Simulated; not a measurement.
Abridged output:

```
Relaxation: its limit of steps is 50 (relax.max_steps)
Pseudopotential: C, paw, valence charge 4
Crystal: 2 atoms, lattice volume = 11.557 Å³
Basis set: ecut = 420 eV, 241 PW (Γ), exchange–correlation on 36×36×36 points (8 copies of the dense FFT grid, shifted against one another)
Bands: 8, of which v1, the nominal top of the filled ones, is band 4 counted from 1 (3 counted from 0)
Symmetry: 16 space group operations
k-points: 349 of 4096
Functional: x = pbesol(κ = 0.804, μ = 0.12345679012345678), c = pbesol(β = 0.046)
SCF iter   1: F=—  HF=-493.304025 eV  |F-HF|=—  |Δ(HF+E_count)|=         —  Δρ=4.76e-3  dr2=2.20e-3  ethr=1.77e-3  ⟨swp⟩=4.7  Hψ=18003  notcnv=0
SCF iter   2: F=—  HF=-493.303500 eV  |F-HF|=—  |Δ(HF+E_count)|=   5.25e-4  Δρ=1.92e-3  dr2=3.55e-4  ethr=2.75e-5  ⟨swp⟩=1.1  Hψ=5653  notcnv=0
SCF 1 converged in 6 iterations: F = -493.303449 eV  dr2 = 5.18e-14
relax step   1: F+E_penalty+E_count = -493.30344857 eV  Δ(F+E_penalty+E_count) = +0.000e0 eV  max|allowed force component| = 1.388e-16 eV/Å  Δτ_max = 0.0000 Å  P = -12.571 GPa  Ω = 11.557 Å³  fix = [a, b, gamma]  reactions: a -21.266, b -21.266 GPa  (6 SCF iters, dr2 threshold 1.00e-7 eV, accepted)
[... steps on the carried basis left out ...]
relax step   5: F+E_penalty+E_count = -493.30430258 eV  Δ(F+E_penalty+E_count) = +6.380e-6 eV  max|allowed force component| = 2.220e-16 eV/Å  Δτ_max = 0.0000 Å  P = -14.534 GPa  Ω = 11.614 Å³  energy of the carried Pulay correction = -6.666e-6 eV  fix = [a, b, gamma]  reactions: a -21.801, b -21.801 GPa  (6 SCF iters, dr2 threshold 1.96e-8 eV, accepted)
Crystal: 2 atoms, lattice volume = 11.614 Å³
SCF iter   1: F=—  HF=-493.304309 eV  |F-HF|=—  |Δ(HF+E_count)|=         —  Δρ=1.28e-6  dr2=1.86e-11  ethr=2.10e-8  ⟨swp⟩=3.4  Hψ=26774  notcnv=0
SCF iter   2: F=—  HF=-493.304309 eV  |F-HF|=—  |Δ(HF+E_count)|=   1.37e-8  Δρ=6.37e-7  dr2=4.30e-12  ethr=2.32e-13 (applied; sched 1.00e-12)  ⟨swp⟩=2.6  Hψ=4641  notcnv=0
SCF 6 converged in 7 iterations: F = -493.304309 eV  dr2 = 4.05e-21
SCF converged after 7 iterations
Free energy (F): -493.304309 eV
Internal energy: -493.304309 eV  (E = F + TS)
E sigma→0 (E₀):  -493.304309 eV
Fermi energy:    14.754873 eV
--- Forces (eV/Å), atoms counted from 1 ---
  atom   1  C     -0.00000000    -0.00000000    -0.00000000
  atom   2  C      0.00000000     0.00000000     0.00000000
--- Stress (GPa, compression-positive) ---
      -21.800885       0.000000       0.000000
        0.000000     -21.800885      -0.000000
        0.000000      -0.000000       0.001564
  P = ⅓ Tr σ = -14.5334 GPa (-145.334 kbar)
--- Relaxed structure (4 steps of the walk, 4 accepted, 2 SCFs on fresh bases) ---
  cell:  # Å, volume = 11.6140 Å³
    - [2.5631703135, 2.5885753712771477e-22, -3.6426798240181995e-11]
    - [2.5885546921657098e-22, 2.5631703135, 3.642679842322566e-11]
    - [1.281585156775123, -1.281585156775123, 1.7677772797723181]
  atoms:
    - { symbol: C, position: [-1.5623188977036391e-34, -8.562043568168865e-35, -2.5659859925718886e-35] }
    - { symbol: C, position: [0.75, 0.7500000000000001, 0.5] }
```

### Question
What was computed, and what are the main results?

### Answer
C, 2 atoms in the cell, with PBEsol (PAW; 420 eV plane waves; spin-orbit coupling left out). The last SCF converged to F = -493.304309 eV, or -246.6522 eV per atom, at a pressure of -14.53 GPa. The total energy compares only with runs of the same code, potentials and settings.

The cells carry an imposed strain or load. No phonon test of stability was made. The cell was made from C in the diamond structure (space group Fd-3m, No. 227) by this change: biaxial strain +2.00 %, plane normal [001], relaxed out of plane.

Keys are those of the program.
